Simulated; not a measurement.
A run of Ba (−2 GPa) with r2SCAN, without spin-orbit coupling.

Input:
```yaml
crystal:
  lattice:
    - [-2.6595775066, 2.6595775066, 2.6595775066]
    - [2.6595775066, -2.6595775066, 2.6595775066]
    - [2.6595775066, 2.6595775066, -2.6595775066]
  atoms:
    - { symbol: Ba, position: [0, 0, 0] }
basis: { ecutwfc: 500, ecutrho_ratio: 4, xc_grid: 4, fft_grid_basis: typed }
kpoints: { mp_grid: { grid: [13, 13, 13] } }
hamiltonian:
  xc: r2scan
  dispersion: none
  pseudopotentials: { kind: paw }
scf: { occupations: { method: fermi_dirac, width: 0.05 } }
relax: { f_tol: 0.01, max_steps: 60, cell: { stress_tol: 0.02, p_target: -2.0 } }
output: { forces: true, stress: true }
checkpoint: { write: state.ck, write_every: 1000 }
```

Last progress lines:
```
SCF iter   1: F=—  HF=-5957.505179 eV  |F-HF|=—  |Δ(HF+E_count)|=         —  Δρ=2.07e-4  dr2=3.65e-4  dr2_τ=1.53e-3  ethr=4.03e-6  ⟨swp⟩=3.0  Hψ=7820  notcnv=0
SCF iter   2: F=—  HF=-5957.530289 eV  |F-HF|=—  |Δ(HF+E_count)|=   2.51e-2  Δρ=1.05e-4  dr2=1.42e-4  dr2_τ=5.70e-5  ethr=3.65e-6  ⟨swp⟩=2.0  Hψ=1512  notcnv=0
SCF iter   3: F=—  HF=-5957.526709 eV  |F-HF|=—  |Δ(HF+E_count)|=   3.58e-3  Δρ=2.38e-5  dr2=3.51e-5  dr2_τ=2.61e-6  ethr=1.42e-6  ⟨swp⟩=2.1  Hψ=1188  notcnv=0
SCF iter   4: F=—  HF=-5957.526951 eV  |F-HF|=—  |Δ(HF+E_count)|=   2.42e-4  Δρ=1.02e-5  dr2=7.02e-6  dr2_τ=2.03e-7  ethr=3.51e-7  ⟨swp⟩=2.0  Hψ=1176  notcnv=0
SCF iter   5: F=—  HF=-5957.526970 eV  |F-HF|=—  |Δ(HF+E_count)|=   1.96e-5  Δρ=1.26e-6  dr2=1.16e-7  dr2_τ=5.12e-9  ethr=7.02e-8  ⟨swp⟩=2.0  Hψ=1176  notcnv=0
SCF iter   6: F=—  HF=-5957.526928 eV  |F-HF|=—  |Δ(HF+E_count)|=   4.17e-5  Δρ=1.73e-7  dr2=2.52e-9  dr2_τ=5.07e-11  ethr=1.16e-9  ⟨swp⟩=3.0  Hψ=1260  notcnv=0
SCF iter   7: F=—  HF=-5957.526929 eV  |F-HF|=—  |Δ(HF+E_count)|=   2.90e-8  Δρ=5.44e-8  dr2=2.05e-10  dr2_τ=4.70e-12  ethr=2.52e-11  ⟨swp⟩=3.0  Hψ=1261  notcnv=0
SCF iter   8: F=—  HF=-5957.526929 eV  |F-HF|=—  |Δ(HF+E_count)|=  6.11e-10  Δρ=1.06e-8  dr2=6.40e-12  dr2_τ=2.57e-13  ethr=2.05e-12  ⟨swp⟩=3.0  Hψ=1260  notcnv=0
SCF iter   9: F=—  HF=-5957.526929 eV  |F-HF|=—  |Δ(HF+E_count)|=  4.73e-11  Δρ=5.78e-9  dr2=1.75e-12  dr2_τ=7.98e-14  ethr=1.00e-12  ⟨swp⟩=7.0  Hψ=2784  notcnv=0
SCF iter  10: F=-5957.526929 eV  HF=-5957.526929 eV  |F-HF|=5.46e-12  |Δ(HF+E_count)|=  2.73e-12  Δρ=4.91e-10  dr2=2.42e-14  dr2_τ=4.36e-16  ethr=1.00e-12  ⟨swp⟩=6.0  Hψ=2436  notcnv=0
```

Q: Can its results be used?

A: The run did not converge; its last values are not results. The program's message: variable-cell relaxation did not converge after 60 `relax_step` rows, as none of its last 1 fresh-basis SCF(s) at a relaxed cell met both thresholds with a finite energy. The last misses `relax.cell.stress_tol`: largest allowed force component 0.00e0 eV/Å (`relax.f_tol` 1.00e-2 eV/Å) […] The force on the single atom is zero by symmetry and says nothing about convergence; what failed is the stress, still 1.90 GPa off its target at the last check. The cell grew from 75 to 3571 Å³ per atom: the tension reached 1.99 GPa near 119 Å³ and then fell, just short of the 2 GPa asked for, so the crystal was pulled apart instead of settling. No energy, gap or geometry from it is taken as a result.
